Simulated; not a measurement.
# Effect of biaxial strain −2.00 %, plane normal [001], relaxed out of plane on ZrS2

Consider ZrS2 in the CdI2 type structure (space group P-3m1, No. 164; a = 3.6348 Å, c = 5.7196 Å; layered, stacked along the Cartesian z axis). Axes: x lies along a and z along c of the hexagonal cell.

Perturbation: biaxial strain −2.00 %, plane normal [001], relaxed out of plane (Cartesian); in-plane vectors clamped, the third vector and the atoms free.

Level of theory: Kohn–Sham DFT with the PBE-D3(BJ) functional, run with PAW and 420 eV plane waves, no spin-orbit coupling. Γ-centred 10×10×6 mesh, Fermi–Dirac width 0.05 eV.

```json
[
 {"quantity": "volume per atom", "base": "21.81 Å³", "changed": "21.10 Å³", "shift": "-0.71 Å³"},
 {"quantity": "space group", "base": "P-3m1 (No. 164)", "changed": "P-3m1 (No. 164)", "shift": "–"},
 {"quantity": "shortest interatomic distance", "base": "2.557 Å", "changed": "2.542 Å", "shift": "-0.015 Å"},
 {"quantity": "pressure (mean of the normal stresses, compression positive)", "base": "0.0 kbar", "changed": "23.0 kbar", "shift": "+23.0 kbar"},
 {"quantity": "band gap", "base": "0.66 eV", "changed": "0.53 eV", "shift": "-0.13 eV"},
 {"quantity": "gap character", "base": "indirect, Γ → L", "changed": "indirect, Γ → L", "shift": "–"},
 {"quantity": "smallest direct gap", "base": "1.41 eV", "changed": "1.38 eV", "shift": "-0.03 eV"},
 {"quantity": "width of the top valence band", "base": "2.07 eV", "changed": "2.12 eV", "shift": "+0.05 eV"},
 {"quantity": "out-of-plane strain", "base": "–", "changed": "+0.72 %", "shift": "–"},
 {"quantity": "ratio −ε⊥/ε∥", "base": "–", "changed": "0.36", "shift": "–"},
 {"quantity": "mean in-plane stress (compression positive)", "base": "–", "changed": "+3.5 GPa", "shift": "–"}
]
```

Final structure (turned so that z lies along the plane normal):

```
CELL_PARAMETERS angstrom
      3.56213     0.00000     0.00000
      1.78106     3.08489     0.00000
      0.00000     0.00000     5.76058
ATOMIC_POSITIONS crystal
  Zr 0.00000 0.00000 0.00000
  S  0.33333 0.33333 0.25938
  S  0.66667 0.66667 0.74062
```

No phonon test of stability was made.
